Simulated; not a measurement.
Structures of equal composition on the (100) surface of rock-salt TaC: a layer of Cu, one atom over each C; a layer of Cu, one atom over each Ta. The slabs share one bottom face, and each structure is named by its start. These are constructed structures in small cells; real faces may alloy, dewet or reconstruct in larger ones, and not all known structures of the face are among them. Slabs of about 14 Å with all that they carry, Fermi-Dirac smearing of 0.1 eV. Bottom of the slabs: a bare face, its two planes held. Relaxed from the named starts with such symmetry as they have, on meshes of like density; energies extrapolated to zero smearing; no spin-orbit coupling, no U. Spin-polarised runs, if any, are marked in brackets, and their order is one that fits the cell; the others ran without spin.

Host crystal: rock-salt TaC, a metal or without a clear band gap (PBE).

These are PBE (plane waves to 420 eV, PAW) values and carry that method's errors.

**Question.** Put the candidates in order of energy per 1x1 cell, lowest first, for PBE.

**Answer.** a layer of Cu, one atom over each C (0.000 eV), a layer of Cu, one atom over each Ta (0.795 eV)
